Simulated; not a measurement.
TlF (Pbcm, No. 57), treated with HSE06+SOC (plane waves, PAW).

Settings: plane-wave cutoff 460 eV, 4×4×4 k mesh, Fermi–Dirac smearing 0.01 eV, PAW data made under PBE.

Cell (measured lattice):

Space group Pbcm (No. 57); a = 6.0956 Å, b = 5.4886 Å, c = 5.1830 Å, α = 90.00°, β = 90.00°, γ = 90.00°

```
atom  site  symmetry       x       y       z
----  ----  --------  ------  ------  ------
Tl      4d       ..m  0.2550  0.0096  0.2500
F       4d       ..m  0.1407  0.5628  0.2500
```

**Question.** What does this level give for the band gap, smallest direct gap on the k points sampled and direct gap at Γ?

**Answer.** 
* **band gap**: 3.66 eV (indirect)
* **smallest direct gap on the k points sampled**: 3.83 eV
* **direct gap at Γ**: 5.19 eV

Note: cell and atoms aren't relaxed at this level (largest force component 0.05 eV/Å, pressure 1.0 GPa).
